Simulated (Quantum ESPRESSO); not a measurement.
**Worked example: self-consistent single point of a (001) slab of TaSi2 (cut from a parent of space group no. 180; 18 atoms in the cell) in Quantum ESPRESSO**

Computed with LDA (PW92), PseudoDojo standard norm-conserving (LDA) pseudopotentials (plane waves; Quantum ESPRESSO 7.5).

Input:

```fortran
&control
    calculation = 'scf'
    prefix = 'TaSi2'
    outdir = './tmp/'
    pseudo_dir = './'
    verbosity = 'high'
    tprnfor = .true.
    tstress = .true.
/
&system
    ibrav = 9
    celldm(1) = 8.85460634
    celldm(2) = 1.7320508352
    celldm(3) = 5.3074746833
    nat = 18
    ntyp = 2
    ecutwfc = 60
    occupations = 'smearing'
    smearing = 'cold'
    degauss = 0.0147
/
&electrons
    conv_thr = 1.0d-10
    mixing_beta = 0.5
/
ATOMIC_SPECIES
Ta   180.9479  Ta.upf
Si    28.0850  Si.upf
ATOMIC_POSITIONS crystal
Ta    1.00000000   -0.50000000    0.45629500
Ta    0.50000000   -0.50000000    0.28147500
Ta    0.50000000    0.00000000    0.36888500
Ta    1.00000000   -0.50000000    0.71852500
Ta    0.50000000   -0.50000000    0.54370500
Ta    0.50000000    0.00000000    0.63111500
Si    0.84138500   -0.15861500    0.28147500
Si    0.15861500    0.68277000    0.36888500
Si    0.31723000   -0.15861500    0.45629500
Si    0.15861500    0.15861500    0.28147500
Si    0.84138500   -0.68277000    0.36888500
Si    0.68277000    0.15861500    0.45629500
Si    0.84138500   -0.15861500    0.54370500
Si    0.15861500    0.68277000    0.63111500
Si    0.31723000   -0.15861500    0.71852500
Si    0.15861500    0.15861500    0.54370500
Si    0.84138500   -0.68277000    0.63111500
Si    0.68277000    0.15861500    0.71852500
K_POINTS automatic
7 7 1  0 0 0
```

The program printed (abridged):

```
     G-vector sticks info
     --------------------
     sticks:   dense  smooth     PW     G-vecs:    dense   smooth      PW
     Sum        1285    1285    367               200175   200175   30321

     bravais-lattice index     =            9
     lattice parameter (alat)  =       8.8546  a.u.
     unit-cell volume          =    3190.9966 (a.u.)^3
     number of atoms/cell      =           18
     number of atomic types    =            2
     number of electrons       =       126.00
     number of Kohn-Sham states=           76
     kinetic-energy cutoff     =      60.0000  Ry
     charge density cutoff     =     240.0000  Ry
     scf convergence threshold =      1.0E-10
     mixing beta               =       0.5000
     number of iterations used =            8  plain     mixing
     Exchange-correlation= SLA  PW   NOGX NOGC
                           (   1   4   0   0   0   0   0)

     crystal axes: (cart. coord. in units of alat)
               a(1) = (   0.500000   0.866025   0.000000 )
               a(2) = (  -0.500000   0.866025   0.000000 )
               a(3) = (   0.000000   0.000000   5.307475 )

     reciprocal axes: (cart. coord. in units 2 pi/alat)
               b(1) = (  1.000000  0.577350 -0.000000 )
               b(2) = ( -1.000000  0.577350  0.000000 )
               b(3) = (  0.000000 -0.000000  0.188414 )

     ./Ta.upf
     Pseudo is Norm-conserving + core correction, Zval = 13.0
     Using radial grid of 1432 points,  8 beta functions with:

     ./Si.upf
     Pseudo is Norm-conserving + core correction, Zval =  4.0
     Using radial grid of 1510 points,  6 beta functions with:

     atomic species   valence    mass     pseudopotential
     Ta               13.00   180.94790     Ta( 1.00)
     Si                4.00    28.08500     Si( 1.00)

      4 Sym. Ops. (no inversion) found

     point group D_2  (222)
     there are  4 classes
   Cartesian axes

   [... lines left out ...]
        k(    4) = (  -0.4285714   0.2474358   0.0000000), wk =   0.0816327
        k(    5) = (  -0.1428571   0.2474358   0.0000000), wk =   0.1632653
        k(    6) = (  -0.2857143   0.3299144   0.0000000), wk =   0.1632653
        k(    7) = (   0.5714286  -0.1649572   0.0000000), wk =   0.0816327
        k(    8) = (   0.7142857  -0.0824786   0.0000000), wk =   0.1632653
        k(    9) = (  -0.1428571  -0.0824786   0.0000000), wk =   0.1632653
        k(   10) = (  -0.2857143  -0.1649572   0.0000000), wk =   0.1632653
        k(   11) = (  -0.4285714  -0.2474358   0.0000000), wk =   0.1632653
        k(   12) = (   0.1428571   0.2474358   0.0000000), wk =   0.0816327
        k(   13) = (  -0.4285714  -0.0824786   0.0000000), wk =   0.1632653
        k(   14) = (   0.1428571   0.4123930   0.0000000), wk =   0.1632653
        k(   15) = (   0.4285714   0.4123930   0.0000000), wk =   0.1632653
        k(   16) = (   0.2857143  -0.6598289   0.0000000), wk =   0.0816327

     Dense  grid:   200175 G-vectors     FFT dimensions: (  45,  45, 240)

     Initial potential from superposition of free atoms

     starting charge     125.9889, renormalised to     126.0000

     negative rho (up, down):  4.704E-05 0.000E+00
     Self-consistent Calculation

     iteration #  1     ecut=    60.00 Ry     beta= 0.50
     Davidson diagonalization with overlap

---- Real-time Memory Report at c_bands before calling an iterative solver
           813 MiB given to the printing process from OS
           744 MiB allocation reported by mallinfo(arena+hblkhd)
------------------
     ethr =  1.00E-02,  avg # of iterations =  3.3

     total energy              =    -882.29013715 Ry
     estimated scf accuracy    <       3.53016194 Ry

     iteration #  2     ecut=    60.00 Ry     beta= 0.50
     Davidson diagonalization with overlap

---- Real-time Memory Report at c_bands before calling an iterative solver
           886 MiB given to the printing process from OS
           803 MiB allocation reported by mallinfo(arena+hblkhd)
------------------
     ethr =  2.80E-03,  avg # of iterations = 10.0

     total energy              =    -858.89739695 Ry
     estimated scf accuracy    <     933.31167370 Ry

     iteration #  3     ecut=    60.00 Ry     beta= 0.50
   [... lines left out ...]
------------------
     ethr =  2.80E-03,  avg # of iterations =  8.5

     total energy              =    -884.42781137 Ry
     estimated scf accuracy    <       0.85583054 Ry

   [... 15 blocks of this kind left out ...]

     iteration # 19     ecut=    60.00 Ry     beta= 0.50
     Davidson diagonalization with overlap

---- Real-time Memory Report at c_bands before calling an iterative solver
           984 MiB given to the printing process from OS
           855 MiB allocation reported by mallinfo(arena+hblkhd)
------------------
     ethr =  5.51E-13,  avg # of iterations =  5.6

     total energy              =    -884.52435618 Ry
     estimated scf accuracy    <          2.4E-10 Ry

     iteration # 20     ecut=    60.00 Ry     beta= 0.50
     Davidson diagonalization with overlap

---- Real-time Memory Report at c_bands before calling an iterative solver
           984 MiB given to the printing process from OS
           855 MiB allocation reported by mallinfo(arena+hblkhd)
------------------
     ethr =  1.87E-13,  avg # of iterations =  2.6
     End of self-consistent calculation

          k = 0.0000 0.0000 0.0000 ( 24859 PWs)   bands (ev):

   -61.5266 -61.5266 -61.2228 -61.2134 -61.2040 -61.2006 -28.2316 -28.2316
   -28.0071 -28.0066 -27.9863 -27.9862 -27.9777 -27.9024 -27.8994 -27.8784
   -27.8722 -27.8213 -27.7818 -27.7772 -27.7696 -27.7623 -27.7406 -27.6970
    -7.1594  -6.5128  -5.5524  -4.3831  -3.1681  -2.2309  -0.3033   0.0495
     0.1635   0.3084   0.3898   0.4564   0.4692   0.9781   1.1581   1.3659
     1.3833   1.6019   1.8380   1.8508   1.8609   2.3028   2.3337   2.6463
     3.0055   3.6150   3.6889   3.8673   3.9137   3.9794   4.1310   4.1405
     4.2119   4.3773   4.5926   4.8111   5.2153   6.4265   6.4471   6.4471
     6.8177   6.8199   7.3049   7.3115   7.4706   7.4947   9.1846   9.2681
     9.4834   9.5329   9.7953   9.9058

     occupation numbers
     1.0000   1.0000   1.0000   1.0000   1.0000   1.0000   1.0000   1.0000
     1.0000   1.0000   1.0000   1.0000   1.0000   1.0000   1.0000   1.0000
     1.0000   1.0000   1.0000   1.0000   1.0000   1.0000   1.0000   1.0000
     1.0000   1.0000   1.0000   1.0000   1.0000   1.0000   1.0000   1.0000
     1.0000   1.0000   1.0000   1.0000   1.0000   1.0000   1.0000   1.0000
     1.0000   1.0000   1.0000   1.0000   1.0000   1.0000   1.0000   1.0000
     1.0000   1.0000   1.0000   1.0000   1.0000   1.0000   1.0000   1.0000
     1.0000   1.0000   1.0000   1.0000   1.0000   0.0527   0.0375   0.0375
     0.0000   0.0000   0.0000   0.0000   0.0000   0.0000   0.0000   0.0000
     0.0000   0.0000   0.0000   0.0000

          k =-0.1429 0.0825 0.0000 ( 24973 PWs)   bands (ev):

   -61.5265 -61.5265 -61.2224 -61.2128 -61.2044 -61.2013 -28.2328 -28.2328
   -28.0168 -28.0117 -27.9900 -27.9890 -27.9686 -27.9098 -27.8964 -27.8813
   -27.8798 -27.8076 -27.7891 -27.7757 -27.7637 -27.7539 -27.7441 -27.6979
    -6.9523  -6.3191  -5.3650  -4.1997  -3.0256  -2.0840  -1.3515  -1.2801
    -0.3549  -0.3433   0.1681   0.6164   0.8546   1.0512   1.3227   1.3303
     1.7079   1.8513   1.9356   2.1142   2.3628   2.8224   2.9014   3.0651
     3.3646   3.5681   3.6972   3.7748   3.8138   3.9689   4.0625   4.2275
   [... lines left out ...]
     the Fermi energy is     6.2608 ev
!    total energy              =    -884.52435618 Ry
   [... lines left out ...]
     atom    6 type  1   force =     0.00000000    0.00000000   -0.01636967
     atom    7 type  2   force =     0.00050237   -0.02019878   -0.02388395
     atom    8 type  2   force =     0.01296350    0.00570128   -0.01181722
     atom    9 type  2   force =     0.00736692    0.00229150   -0.00194519
     atom   10 type  2   force =    -0.00050237    0.02019878   -0.02388395
     atom   11 type  2   force =    -0.01296350   -0.00570128   -0.01181722
     atom   12 type  2   force =    -0.00736692   -0.00229150   -0.00194519
     atom   13 type  2   force =     0.00169897   -0.00752569    0.00194519
     atom   14 type  2   force =     0.00154430   -0.01407736    0.01181722
     atom   15 type  2   force =     0.01774384    0.00966433    0.02388395
     atom   16 type  2   force =    -0.00169897    0.00752569    0.00194519
     atom   17 type  2   force =    -0.00154430    0.01407736    0.01181722
     atom   18 type  2   force =    -0.01774384   -0.00966433    0.02388395

     Total force =     0.107661     Total SCF correction =     0.000017

          total   stress  (Ry/bohr**3)                   (kbar)     P=       -7.82
  -0.00009062   0.00001697   0.00000000          -13.33        2.50        0.00
   0.00001697  -0.00007103   0.00000000            2.50      -10.45        0.00
   0.00000000  -0.00000000   0.00000216            0.00       -0.00        0.32

   JOB DONE.
```

The run converged in 20 iterations.

The starting cell comes from a database of computed structures (which also holds hypothetical and non-ambient phases and stackings), without a prior relaxation at this level. The slab is cut from that crystal, and its faces are unrelaxed. Its lattice was rescaled in the plane by a random factor within 2.5 % of one. Spin polarisation is off. Forces in this geometry exceed 1 eV/Å.

Cost on one core of a shared machine: roughly 30 min.
